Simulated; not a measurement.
Consider a 20-atom cell of Li(Nb,Sb)O3 started in the LiNbO3 type structure, site fractions Nb 0.500, Sb 0.500, short-range order -1.00 in the first shell of the mixed sites (0 is random, a negative value favours unlike neighbours), space group R3 at the end, an ordered arrangement that its symmetry holds. Its start:

```xyz
20
Lattice="2.6038 -4.5100 0.0000 2.6038 1.5033 4.6450 -5.2077 -3.0067 4.6450" Properties=species:S:1:pos:R:3 pbc="T T T"
Li    -2.6038    -1.5033     5.5603
Li     2.6038    -1.5033     5.5603
Li     0.0000     0.0000     3.0678
Li     0.0000    -3.0067     7.7128
Nb     0.0000     0.0000     0.0943
Nb     0.0000    -3.0067     4.7393
Sb    -2.6038    -1.5033     2.4375
Sb     2.6038    -1.5033     2.4375
O     -0.6418    -4.5562     3.7002
O      1.9620    -0.0462     3.7002
O     -1.0211    -1.6761     3.7002
O     -1.0211    -4.6827     8.3453
O     -3.5448    -2.7877     3.7002
O      1.6629    -2.7877     3.7002
O      0.9315    -4.3014     6.0464
O      0.9315    -1.2947     1.4014
O      0.6555    -1.5526     6.0464
O     -1.9483    -6.0626     6.0464
O      1.0168    -4.6693     1.4014
O     -1.5870    -3.1660     6.0464
```

Values marked by level come from PBE (plane waves to 420 eV, PAW); PBE with spin-orbit coupling (plane waves to 420 eV, PAW); HSE06 (plane waves to 420 eV, PAW). Geometries and values that name no level are of the first. Values not marked SOC have no spin–orbit coupling; the runs are not spin-polarised. Its k-point mesh 4×4×3, Fermi–Dirac width 0.01 eV. HSE06 ran on meshes of its own (3×3×2); its edges and gaps are taken over the mesh and over extra points off it, mostly where PBE has its edges.

Task: Predict the alloy's volume, bond lengths and gap.

Result: The volume per atom is 10.75 Å³ and the Li–O bonds is 2.117 Å on average, from 1.998 to 2.305 (18). The Li–Nb bonds comes out as 3.217 Å on average, from 2.956 to 3.422 (14), the Nb–O bonds comes out as 1.999 Å on average, from 1.953 to 2.045 (12) and the O–Sb bonds is 2.008 Å on average, from 1.978 to 2.039 (12). The check of the structure type is not passed: over a tenth of the atoms count other neighbours than the ideal type within 1.2 times their shortest bond (scaled by covalent radii), so no mixing enthalpy is given. The PBE gap over the mesh and listed points off it is 2.68 eV. The HSE06 gap (3×3×2 mesh) is 4.15 eV. The PBE+SOC gap over the mesh and listed points off it comes out as 2.68 eV.
